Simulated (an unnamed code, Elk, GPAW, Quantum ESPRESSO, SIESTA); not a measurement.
## One structure in several programs: NiAgO₂ (R-3m, 4 atoms in the cell)

Self-consistent single point.

```
NiAgO2
1.0
    1.50134     0.86680     6.15948
   -1.50134     0.86680     6.15948
    0.00000    -1.73359     6.15948
Ni Ag O
1 1 2
Direct
  0.50000   0.50000   0.50000
  0.00000   0.00000   0.00000
  0.88809   0.88809   0.88809
  0.11191   0.11191   0.11191
```
Moments meant for the start (each program seeds them in its own way; μB, in the order of the atoms Ni Ag O O): 2.0 0.0 0.0 0.0.

All programs got the same cell, k-point mesh and kind of occupations, and the same starting moments (in the unnamed code's words: kpoints.mp_grid.grid = 8 8 8; magnetization.spin_polarized = true; scf.occupations.method = gaussian; scf.occupations.width = 0.0073 Ry); potentials, basis and cutoffs are each program's usual ones.

```json
[
 {"code": "Elk", "model": "LDA (PW92), all-electron FP-LAPW, Elk's shipped species files, default APW+lo basis", "pressure (GPa)": "–", "largest force (eV/Å)": "–", "size of the net moment (μB/atom)": "0.16", "k-points": "65", "cutoff": "default"},
 {"code": "GPAW", "model": "LDA (Perdew-Wang 92), GPAW PAW datasets LDA (gpaw-data 1.0.1)", "pressure (GPa)": "–", "largest force (eV/Å)": "1.032", "size of the net moment (μB/atom)": "0.17", "k-points": "65", "cutoff": "900 eV"},
 {"code": "SIESTA", "model": "LDA PW92, numerical atomic orbitals DZP, PseudoDojo LDA standard norm-conserving potentials (rewritten from UPF to PSML)", "pressure (GPa)": "-19.96", "largest force (eV/Å)": "1.320", "size of the net moment (μB/atom)": "0.16", "k-points": "296", "cutoff": "grid 350 Ry"},
 {"code": "Quantum ESPRESSO", "model": "LDA (PZ), GBRV 1.5 ultrasoft (LDA) pseudopotentials", "pressure (GPa)": "-17.73", "largest force (eV/Å)": "1.172", "size of the net moment (μB/atom)": "0.16", "k-points": "65", "cutoff": "50 Ry"},
 {"code": "unnamed code", "model": "LDA (PW92), default PAW files made with PBE", "pressure (GPa)": "-18.89", "largest force (eV/Å)": "1.144", "size of the net moment (μB/atom)": "0.17", "k-points": "65", "cutoff": "30.9 Ry"}
]
```

A dash marks a value that a program does not give, or that is left out as unsure.

The spread over the programs that give each value: pressure within 2.23 GPa; largest force within 0.288 eV/Å; size of the net moment within 0.01 μB/atom.

The starting cell comes from a database of computed structures (which also holds hypothetical and non-ambient phases and stackings), without a prior relaxation at this level. On the unnamed code's run: With one magnetic atom in the cell only a parallel order is possible. In the base run, with a pressure of about -18 GPa the cell is away from its equilibrium volume at this level. In the base run, forces exceed 1 eV/Å.

### Question
Why do the programs differ, and what cannot be compared?

### Answer
Differences of this kind can come from the potentials, where these differ, and from what each basis and cutoff leave unconverged. The valence holds different numbers of electrons (GPAW 45, SIESTA 49, Quantum ESPRESSO 49, the unnamed code 49). The zero of total energies and Fermi levels follows the potentials and each program's conventions, so they are not compared here. SIESTA uses small atom-centred bases, whose incompleteness enters pressures, forces and empty levels differently from a plane-wave cutoff. Elk treats all electrons, but the usual bases taken here (sphere radii, linearisation, local orbitals, empty states) were not tested for convergence, so the values are no reference for the others. The unnamed code's pressure is given at a fixed set of plane waves, as the other plane-wave codes print theirs; with its correction for the finite basis it is -18.17 GPa (the shift of 0.72 GPa shows how far the cutoff is from converged). The unnamed code's smearing width was typed in Ry to four decimals, so it matches the others to a few per cent. The pressure of GPAW is left out: its cutoff lies under the one at which its stress was checked. The same LDA comes in different parametrisations, which differ slightly. Site moments depend on each program's spheres or projections; the total moment of the cell does not. The programs reduce the same mesh by symmetry to different extents, which changes the work and not the result.

Left out of this page: ABINIT and FLEUR (stopped by limits of time or memory).

Keys are those of the unnamed code.
